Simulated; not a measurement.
A run: TiSi2 with a change (Si → Al); r2SCAN, without spin-orbit coupling, earlier PAW set.

Input:

Input:
```yaml
crystal:
  lattice:
    - [1.9747844779, -6.4247517367, 0]
    - [1.9747844779, 6.4247517367, 0]
    - [0, 0, 3.7751467952]
  atoms:
    - { symbol: Al, position: [0.9217197247, 0.0782802753, 0.75] }
    - { symbol: Al, position: [0.0782802753, 0.9217197247, 0.25] }
    - { symbol: Al, position: [0.2491958602, 0.7508041398, 0.75] }
    - { symbol: Al, position: [0.7508041398, 0.2491958602, 0.25] }
    - { symbol: Ti, position: [0.5836136223, 0.4163863777, 0.75] }
    - { symbol: Ti, position: [0.4163863777, 0.5836136223, 0.25] }
basis: { ecutwfc: 500, ecutrho_ratio: 4, xc_grid: 4, fft_grid_basis: typed }
kpoints: { mp_grid: { grid: [12, 12, 12] } }
hamiltonian:
  xc: r2scan
  dispersion: none
  pseudopotentials: { paw: { folder: ./paw }, kind: paw }
scf: { occupations: { method: fermi_dirac, width: 0.05 }, convergence: { dr2_threshold: 0.0000000006 } }
output: { forces: true, stress: true }
checkpoint: { write: state.ck, write_every: 1000 }
```

Output (explanatory and most iteration lines left out):

```
Pseudopotential: Al, paw, valence charge 3
Pseudopotential: Ti, paw, valence charge 12
Crystal: 6 atoms, lattice volume = 95.794 Å³
Basis set: ecut = 500 eV, 2409 PW (Γ), exchange–correlation on 200×200×120 points (64 copies of the dense FFT grid, shifted against one another)
Bands: 24, of which v1, the nominal top of the filled ones, is band 18 counted from 1 (17 counted from 0)
Symmetry: 8 space group operations
Space group: Cmcm (ITA 63), of the structure as read, at distance tolerance 4.6e-5 Å
k-points: 301 of 1728
Functional: x = r2scan, c = r2scan; τ floored in thin density (d = 2e-4 eV/Å³)
SCF iter   1: F=—  HF=-7173.063775 eV  |F-HF|=—  |Δ(HF+E_count)|=         —  Δρ=4.07e-2  dr2=2.44e0  dr2_τ=6.46e-2  ethr=3.10e-3  ⟨swp⟩=6.3  Hψ=33991  notcnv=0
SCF iter   2: F=—  HF=-7172.871841 eV  |F-HF|=—  |Δ(HF+E_count)|=   1.92e-1  Δρ=2.25e-2  dr2=1.19e0  dr2_τ=5.75e-3  ethr=3.10e-3  ⟨swp⟩=2.9  Hψ=16080  notcnv=0  defer=19
SCF 1 converged in 10 iterations: F = -7172.676325 eV  dr2 = 3.18e-10
SCF converged after 10 iterations
Free energy (F): -7172.676325 eV
Internal energy: -7172.641110 eV  (E = F + TS)
E sigma→0 (E₀):  -7172.658718 eV
Entropy (-TS):   -0.035214 eV (-5.869 meV/atom)
Fermi energy:    10.019036 eV
--- Forces (eV/Å), atoms counted from 1 ---
  atom   1  Al     0.00000000    -0.00011789     0.00000000
  atom   2  Al     0.00000000     0.00011789    -0.00000000
  atom   3  Al     0.00000000     0.00000364    -0.00000000
  atom   4  Al     0.00000000    -0.00000364     0.00000000
  atom   5  Ti     0.00000000     0.00082885     0.00000000
  atom   6  Ti     0.00000000    -0.00082885    -0.00000000
--- Stress (GPa, compression-positive) ---
       -0.000837      -0.000000      -0.000000
       -0.000000      -0.005072      -0.000000
       -0.000000      -0.000000      -0.005426
  P = ⅓ Tr σ = -0.0038 GPa (-0.038 kbar)
```

No phonon test of stability was made. All final runs are without spin polarisation. The cell was made from TiSi2 by this change: Si → Al; the result is a hypothetical phase, not in the database extracts checked. TiAl2 has a high density of states at the Fermi level and may be magnetic at this level.
